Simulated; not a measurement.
**BN: thickness series**

Take BN in the zinc blende structure (space group F-43m, No. 216) as the base.

```yaml
crystal:
  lattice:
    - [0.00000, 1.80284, 1.80284]
    - [1.80284, 0.00000, 1.80284]
    - [1.80284, 1.80284, 0.00000]
  atoms:
    - { symbol: N, position: [0.75000, 0.75000, 0.75000] }
    - { symbol: B, position: [0.00000, 0.00000, 0.00000] }
```

Cartesian axes are those of the cell as printed.

Free-standing slabs (2 atom(s) a layer) normal to [110] with 15 Å of vacuum; in-plane cell held at bulk, atoms relaxed. The thinnest slabs don't keep the zinc blende structure: one layer relaxes to straight chains of alternating B and N, two layers to a sheet in which each atom has three neighbours.

Method: PBEsol (plane waves to 420 eV, PAW, scalar-relativistic without spin-orbit coupling).

Notes on the quantities. excess energy per area of both faces: slab less bulk energy over the cell's area: twice a surface energy.

| case | thickness between the outermost nuclei | excess energy per area of both faces | gap character | band gap |
|---|---|---|---|---|
| base | – | – | – | 4.30 eV |
| 1 layer | – | – | – | ? |
| 2 layers | 1.07 Å | 3.26 J/m² | indirect, k = (0.077, 0.222, 0) in the run's primitive reciprocal basis → Γ–X (88 % along) | 4.34 eV |
| 3 layers | 2.61 Å | 6.81 J/m² | indirect, Z → X | 0.40 eV |
| 4 layers | 3.81 Å | 6.11 J/m² | indirect, Γ → k = (0.462, 0, 0) in the run's primitive reciprocal basis | 2.45 eV |
| 5 layers | 5.10 Å | 6.35 J/m² | indirect, U → X | 2.14 eV |
| 6 layers | 6.37 Å | 6.29 J/m² | indirect, Γ → X | 2.37 eV |
| 7 layers | 7.65 Å | 6.31 J/m² | indirect, Γ → X | 2.22 eV |

**Question.** What belongs in the blank?

**Answer.** 
- 1 layer, band gap: 2.96 eV

Slab and bulk use different k-meshes, which limits the precision of the excess energy. Stability against distortions was not tested. Labels are those of the standard path for the cell's own space group.

The program is a quantum-chemistry and plane-wave code.
